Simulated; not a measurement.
# A computed series for InSe: pressure series

Consider InSe in the beta-GaS type structure (space group P6_3/mmc, No. 194; a = 4.017 Å, c = 16.933 Å; layered, stacked along the Cartesian z axis).

Cell and atoms are relaxed at each pressure.

Computed with plane-wave PAW DFT at the r2SCAN+rVV10 level (unnamed code 500 eV), no spin-orbit coupling.

Candidates:
(a) pressure 1.8 GPa
(b) pressure −1 GPa
(c) pressure 60 GPa
(d) pressure 18 GPa

For the base:

```
Quantity   Result
---------  ------
c/a ratio   4.216
```

### Question
Order them by c/a ratio, lowest first.

### Answer
(a) pressure 1.8 GPa (4.154), (d) pressure 18 GPa (4.240), (b) pressure −1 GPa (4.356), (c) pressure 60 GPa (6.175)

The mesh was chosen for an insulator and is coarse for the gapless case. From pressure 60 GPa on, the axis ratios lie over 15 % from the base's, so the cell there is far from its starting form. Load acts through the strain it causes; cell and atoms are relaxed under it. Stability against distortions was not tested. No other phases were tried under pressure. The final runs are not spin-polarised.
